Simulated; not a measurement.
Take ZnSe in the zinc blende structure (space group F-43m, No. 216; a = 5.733 Å) as the base. Axes: x, y, z lie along the cube axes.

The values are results of PBE (PAW, no spin-orbit coupling), not measurements.

Base values:

| Quantity | Result |
|---|---|
| Valence-band top at Γ | 0.00, 0.00, 0.00 eV |

One thing is altered: biaxial strain −1.00 %, plane normal [001], relaxed out of plane (Cartesian); in-plane vectors clamped, the third vector and the atoms free.

Question: Predict the new valence-band top at Γ.

Answer: The valence-band top at Γ (three highest levels, from the VBM) changes from 0.00, 0.00, 0.00 eV to 0.00, 0.00, -0.08 eV.

Question: What does the calculation give for the out-of-plane strain after the change?

Answer: The out-of-plane strain amounts to +1.12 %.

The levels and masses belong to the bands next to the band gap. No phonon test of stability was made.
